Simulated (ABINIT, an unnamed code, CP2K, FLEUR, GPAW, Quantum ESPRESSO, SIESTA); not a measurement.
## Code comparison for WBr6 (R-3, 7 atoms in the cell)

Self-consistent single point.

```xyz
7
Lattice="3.2802 1.8938 5.9655 -3.2802 1.8938 5.9655 0.0000 -3.7877 5.9655" Properties=species:S:1:pos:R:3 pbc="T T T"
W      0.0000     0.0000     0.0000
Br    -1.2698    -1.8651    10.5110
Br     1.2698     1.8651     7.3855
Br     2.2501    -0.1671    10.5110
Br    -2.2501     0.1671     7.3855
Br    -0.9803     2.0322    10.5110
Br     0.9803    -2.0322     7.3855
```

All programs got the same cell, k-point mesh and kind of occupations (in the unnamed code's words: kpoints.mp_grid.grid = 3 3 3; scf.occupations.method = fermi_dirac; scf.occupations.width = 0.01 eV); potentials, basis and cutoffs are each program's usual ones.

```
code                                                                                                                                 model  pressure (GPa)  largest force (eV/Å)  gap on the mesh (eV)  k-points           cutoff
----------------  ------------------------------------------------------------------------------------------------------------------------  --------------  --------------------  --------------------  --------  ---------------
unnamed                                                                                                LDA (PW92), PAW files made with PBE           -2.48                 0.248                 0.862         6           420 eV
ABINIT                                                     LDA (PW92), norm-conserving pseudopotentials (PseudoDojo nc-sr-04 LDA standard)           -2.58                 0.279                 0.867         6            35 Ha
FLEUR                                                         LDA (Perdew-Zunger), all-electron FLAPW (FLEUR), scalar-relativistic valence               –                 0.182                 0.870         6  Kmax 3.6 1/bohr
SIESTA            LDA PW92, numerical atomic orbitals DZP, PseudoDojo LDA standard norm-conserving potentials (rewritten from UPF to PSML)           -4.87                 0.061                 0.741        14      grid 350 Ry
CP2K                                                  LDA (Pade form), GPW, DZVP-MOLOPT-SR-GTH basis, GTH-PADE potentials (GTH_POTENTIALS)           -1.68                 0.015                 1.017        14      grid 500 Ry
GPAW                                                                         LDA (Perdew-Wang 92), GPAW PAW datasets LDA (gpaw-data 1.0.1)           -2.46                 0.244                 0.862         6           550 eV
Quantum ESPRESSO                                                    LDA (PW92), PseudoDojo standard norm-conserving (LDA) pseudopotentials           -2.58                 0.279                 0.867         6            70 Ry
```

A dash marks a value that a program does not give, or that is left out as unsure.

Gaps are read on the mesh.

The spread over the programs that give each value: pressure within 3.19 GPa; largest force within 0.264 eV/Å; gap on the mesh within 0.276 eV.

The starting cell comes from a database of computed structures (which also holds hypothetical and non-ambient phases and stackings), without a prior relaxation at this level. On the unnamed code's run: Spin-orbit coupling is off.

Problem. Why do the programs differ, and what cannot be compared?

Solution. Differences of this kind can come from the potentials, where these differ, and from what each basis and cutoff leave unconverged. The zero of total energies and Fermi levels follows the potentials and each program's conventions, so they are not compared here. SIESTA and CP2K use small atom-centred bases, whose incompleteness enters pressures, forces and empty levels differently from a plane-wave cutoff. FLEUR treats all electrons, but the usual bases taken here (sphere radii, linearisation, local orbitals, empty states) were not tested for convergence, so the values are no reference for the others. The unnamed code's pressure is given at a fixed set of plane waves, as the other plane-wave codes print theirs. The programs reduce the same mesh by symmetry to different extents, which changes the work and not the result. In the pressure, SIESTA (by 2.35) lies more than 1 GPa from the median of the plane-wave programs. In the gap, SIESTA (by 0.124) and CP2K (by 0.153) lie more than 0.12 eV from the median of the plane-wave programs. In the force vectors, FLEUR (by 0.082), SIESTA (by 0.220) and CP2K (by 0.250) lie more than 0.08 eV/Å from the median of the plane-wave programs.

Left out of this page: Elk (unsound by tests on forces, stress, charge or solver warnings).

The unnamed code is a program for electronic structure.

Keys are those of the unnamed code.
